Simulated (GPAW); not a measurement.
**GPAW run on a (100) slab of Li3Bi (cut from a parent of space group no. 225; 8 atoms in the cell): self-consistent single point**

Method of the run: PBE, GPAW PAW datasets PBE (gpaw-data 1.0.1) (plane waves; GPAW).

The input file:

```python
from ase import Atoms
from ase.units import GPa
from gpaw import GPAW

atoms = Atoms(['Bi', 'Bi', 'Li', 'Li', 'Li', 'Li', 'Li', 'Li'],
              cell=[[4.731244, 0.000000, 0.000000],
                    [-4.731244, 4.731244, 0.000000],
                    [0.000000, 0.000000, 15.018300]],
              positions=[[0.000000, 0.000000, 10.018302],
                         [-2.365622, 2.365622, 6.672796],
                         [2.365622, 0.000000, 4.999998],
                         [0.000000, 2.365622, 4.999998],
                         [0.000000, 0.000000, 6.672796],
                         [0.000000, 2.365622, 8.345504],
                         [2.365622, 0.000000, 8.345504],
                         [-2.365622, 2.365622, 10.018302]],
              pbc=True)

calc = GPAW(mode={'name': 'pw', 'ecut': 550},
            xc='PBE',
            kpts={'size': (8, 8, 1), 'gamma': True},
            occupations={'name': 'methfessel-paxton', 'width': 0.272, 'order': 0},
            nbands=-14,
            convergence={'density': 1e-05, 'energy': 1e-05},
            symmetry={'symmorphic': False, 'tolerance': 0.0005},
            maxiter=150)

atoms.calc = calc

energy = atoms.get_potential_energy()
print('Energy (eV):', round(energy, 6))
forces = atoms.get_forces()
print('Forces (eV/Ang):')
print(forces.round(5))
stress = atoms.get_stress()
print('Stress (GPa, Voigt):', (stress / GPa).round(4))
```

Output (repeated stretches shortened):

```
Input parameters:
  convergence: {density: 1e-05,
                energy: 1e-05}
  kpts: {gamma: True,
         size: (8, 8, 1)}
  maxiter: 150
  mode: {ecut: 550,
         name: pw}
  nbands: -14
  occupations: {name: methfessel-paxton,
                order: 0,
                width: 0.272}
  symmetry: {symmorphic: False,
             tolerance: 0.0005}
  xc: PBE

species:
  Bi:
    name: Bismuth
    Z: 83.0
    valence: 15
    core: 68
    charge: 0.0
    file: Bi.PBE.gz

    # Using partial waves for Bi as LCAO basis

  Li:
    name: Lithium
    Z: 3.0
    valence: 1
    core: 2
    charge: 0.0
    file: Li.PBE.gz

    # Using partial waves for Li as LCAO basis

Reference energy: -1170913.492827  # eV

Spin-paired calculation

site-packages/gpaw/utilities/gpts.py:44: UserWarning: Initial realspace grid (27,40,84) inconsistent with symmetries.
site-packages/gpaw/utilities/gpts.py:71: UserWarning: Using symmetrized grid: (40,40,84).

  warnings.warn('Using symmetrized grid: ({},{},{}).\n'.format(*N_c))
Convergence criteria:
 Maximum [total energy] change in last 3 cyles: 1e-05 eV / valence electron
 Maximum integral of absolute [dens]ity change: 1e-05 electrons / valence electron
 Maximum integral of absolute [eigenst]ate change: 4e-08 eV^2 / valence electron
 Maximum number of scf [iter]ations: 150

Symmetries present (total): 4
Symmetries with fractional translations: 0
64 k-points: 8 x 8 x 1 Monkhorst-Pack grid + [1/16,1/16,0.000000]
21 k-points in the irreducible part of the Brillouin zone
       k-points in crystal coordinates                weights
   0:     0.00000000    0.00000000    0.00000000          1/64
   1:     0.12500000   -0.25000000    0.00000000          2/64
   2:     0.12500000   -0.12500000    0.00000000          4/64
   [... 7 lines left out ...]
          ...
  20:     0.50000000    0.50000000    0.00000000          2/64

Wave functions: Plane wave expansion
  Cutoff energy: 550.000 eV
  Number of coefficients (min, max): 9789, 9880
  Pulay-stress correction: 0.000000 eV/Ang^3 (de/decut=0.000000)

Occupation numbers: Methfessel-Paxton:
  width: 0.2720  # eV
  order: 0

Eigensolver

Densities:
  Coarse grid: 40*40*84 grid
  Fine grid: 80*80*168 grid
  Total Charge: 0.000000

Density mixing:
  Method: separate
  Backend: pulay
  Linear mixing parameter: 0.05
  old densities: 5
  Damping of long wavelength oscillations: 50

Hamiltonian:
  XC and Coulomb potentials evaluated on a 80*80*168 grid
  External potential:
    NoExternalPotential

XC parameters: PBE with 2 nearest neighbor stencil

Number of atoms: 8
Number of atomic orbitals: 42
Number of bands in calculation: 32
Number of valence electrons: 36
Bands to converge: occupied

Density initialized from atomic densities
  32 bands from LCAO basis set

Atomic positions and initial magnetic moments

Positions:
   0 Bi     0.000000    0.000000   10.018302    ( 0.0000,  0.0000,  0.0000)
   1 Bi    -2.365622    2.365622    6.672796    ( 0.0000,  0.0000,  0.0000)
   2 Li     2.365622    0.000000    4.999998    ( 0.0000,  0.0000,  0.0000)
   3 Li     0.000000    2.365622    4.999998    ( 0.0000,  0.0000,  0.0000)
   4 Li     0.000000    0.000000    6.672796    ( 0.0000,  0.0000,  0.0000)
   5 Li     0.000000    2.365622    8.345504    ( 0.0000,  0.0000,  0.0000)
   6 Li     2.365622    0.000000    8.345504    ( 0.0000,  0.0000,  0.0000)
   7 Li    -2.365622    2.365622   10.018302    ( 0.0000,  0.0000,  0.0000)

Unit cell:
           periodic     x           y           z      points  spacing
  1. axis:    yes    4.731244    0.000000    0.000000    40     0.0836
  2. axis:    yes   -4.731244    4.731244    0.000000    40     0.1183
  3. axis:    yes    0.000000    0.000000   15.018300    84     0.1788

  Lengths:   4.731244   6.690989  15.018300
  Angles:   90.000000  90.000000 135.000000

Effective grid spacing dv^(1/3) = 0.1357

     iter     time        total  log10-change:
                         energy   eigst   dens
iter:   1 --:--:--   -23.831252
iter:   2 --:--:--   -23.566691   -1.19  -1.13
iter:   3 --:--:--   -23.204845   -1.99  -1.21
iter:   4 --:--:--   -23.040387   -2.31  -1.33
iter:   5 --:--:--   -23.014832   -2.59  -1.48
iter:   6 --:--:--   -22.990999   -2.93  -1.72
   [... 6 lines left out ...]
iter:  13 --:--:--   -22.982718   -4.57  -2.45
iter:  14 --:--:--   -22.981172   -4.59  -2.43
iter:  15 --:--:--   -22.982057   -4.95  -2.57
iter:  16 --:--:--   -22.982394   -4.48  -2.53
iter:  17 --:--:--   -22.982626   -4.50  -2.71
iter:  18 --:--:--   -22.982510c  -4.92  -2.72
iter:  19 --:--:--   -22.982218   -4.68  -2.77
iter:  20 --:--:--   -22.982090   -5.81  -2.98
iter:  21 --:--:--   -22.981966c  -5.33  -3.04
iter:  22 --:--:--   -22.981960c  -6.36  -3.18
iter:  23 --:--:--   -22.981978c  -5.52  -3.25
iter:  24 --:--:--   -22.981985c  -6.54  -3.75
iter:  25 --:--:--   -22.981986c  -7.13  -3.88
iter:  26 --:--:--   -22.981994c  -7.35  -3.91
iter:  27 --:--:--   -22.981989c  -7.99c -4.20
iter:  28 --:--:--   -22.981985c  -8.56c -4.39
iter:  29 --:--:--   -22.981983c  -8.96c -4.47
iter:  30 --:--:--   -22.981983c  -9.52c -4.54
iter:  31 --:--:--   -22.981984c  -9.13c -4.54
iter:  32 --:--:--   -22.981984c  -9.27c -4.54
iter:  33 --:--:--   -22.981985c  -8.31c -4.57
iter:  34 --:--:--   -22.981985c  -8.93c -4.86
iter:  35 --:--:--   -22.981985c  -8.76c -4.88
iter:  36 --:--:--   -22.981985c  -9.47c -5.07c

Converged after 36 iterations.

Dipole moment: (0.000000, -0.000000, -0.513675) |e|*Ang

Energy contributions relative to reference atoms: (reference = -1170913.492827)

Kinetic:        +33.217830
Potential:      -29.800147
External:        +0.000000
XC:             -23.416114
Entropy (-ST):   -0.095612
Local:           -2.935748
SIC:             +0.000000
--------------------------
Free energy:    -23.029791
Extrapolated:   -22.981985

Showing only first 2 kpts
 Kpt  Band  Eigenvalues  Occupancy
  0    16     -0.21057    1.16385
  0    17     -0.21057    1.16385
  0    18      0.17387    0.07313
  0    19      0.97929    0.00000

  1    16     -0.66975    1.99052
  1    17     -0.58089    1.96701
  1    18      0.47903    0.00073
  1    19      1.52526    0.00000

Fermi level: -0.17079

No gap
No difference between direct/indirect transitions
Energy (eV): -22.981985

Forces in eV/Ang:
  0 Bi   -0.00000    0.00000   -0.14304
  1 Bi    0.00000    0.00000   -0.86030
  2 Li    0.00000    0.00000    0.07620
  3 Li    0.00000    0.00000    0.07620
  4 Li    0.00000   -0.00000    0.46487
  5 Li   -0.00000   -0.00000    0.05493
  6 Li   -0.00000    0.00000    0.05493
  7 Li    0.00000    0.00000    0.27697

Stress tensor:
     0.004607     0.000000     0.000000
     0.000000     0.004607     0.000000
     0.000000     0.000000    -0.000908
Stress (GPa, Voigt): [ 0.738   0.738  -0.1456  0.      0.      0.    ]
```

The run converged in 36 iterations. GPAW prints stress with tension positive.

The starting cell comes from a database of computed structures (which also holds hypothetical and non-ambient phases and stackings), without a prior relaxation at this level. The slab is cut from that crystal, and its faces are unrelaxed. Spin-orbit coupling is off. The two faces of this cut differ, and no dipole correction was used.

Cost on one core of a shared machine: roughly 6 min.
